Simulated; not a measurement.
Base system: Ta in the bcc (W type) structure (space group Im-3m, No. 229; a = 3.320 Å).

(Cell as relaxed with PBE.)

Levels (PAW): PBE (420 eV, no spin-orbit coupling); r2SCAN (500 eV, no SOC).

Each level relaxes its own structure.

```json
[
 {"base": "volume per atom", "PBE": "18.29 Å³", "r2SCAN": "18.05 Å³"},
 {"base": "lattice parameter a", "PBE": "3.320 Å", "r2SCAN": "3.305 Å"},
 {"base": "band gap", "PBE": "zero", "r2SCAN": "zero"}
]
```

It is then changed as follows: V replaces 25.0 % of the Ta, ordered in a cell of 4 atoms (starting symmetry P4/mmm) and fully relaxed.

| quantity | PBE | r2SCAN |
|---|---|---|
| deviation of the volume from the linear (Vegard-type) interpolation | +0.3 % | +1.1 % |
| shortest interatomic distance | 2.763 Å | 2.764 Å |
| band gap | zero | zero |

PBE's deviation of the volume from the linear lies 0.8 percentage points below r2SCAN's; the two agree on the band gap. Neither level is exact; r2SCAN is the comparison here, not a measurement.

Real Ta, V and their bcc alloys have no magnetic order, so a lasting moment on V would be an artefact of the functional. These are small ordered cells, not random alloys; other orderings at the same x differ. Whether these cells are dynamically stable was not tested. PBE lost the seeded moments in Ta3V, and both levels lost them in pure V. The final r2SCAN run of Ta3V was spin-polarised, with a starting moment of 1.2 μB on V; all other final runs were non-magnetic. The two volume deviations therefore compare different magnetic treatments, and their difference can't be put down to the functionals at equal magnetic state.
